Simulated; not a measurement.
## Point defects in Ti3Al

Start from an 8-atom supercell of Ti₃Al (space group P6_3/mmc, No. 194; a = 5.747 Å, c = 4.632 Å) at its relaxed geometry.

One neutral defect a cell, atoms relaxed at fixed cell.

Method: Kohn–Sham DFT with the r2SCAN functional, run with PAW and 500 eV plane waves, no SOC, earlier PAW set.

```csv
variant,largest displacement of a host atom from its site in the perfect cell,pressure
perfect supercell,–,0.0 GPa
"Ti interstitial (started 1.86 Å from the nearest host atom), symmetric start",0.28 Å,19.5 GPa
"Ti vacancy, symmetric start",about 0.1 Å,-3.8 GPa
"P on a Al site, symmetric start",below 0.04 Å,-6.8 GPa
```

The cell is small, so the values are those of an ordered compound at a high defect concentration; dilute-limit values will differ. Each defect kept at least the symmetry of its start, so it may sit on a saddle. The Ti interstitial didn't stay where it started: it moved along the threefold axis into an atomic layer, to the centre of a triangle of Ti atoms, which gave it a higher symmetry. All final runs are without spin polarisation.
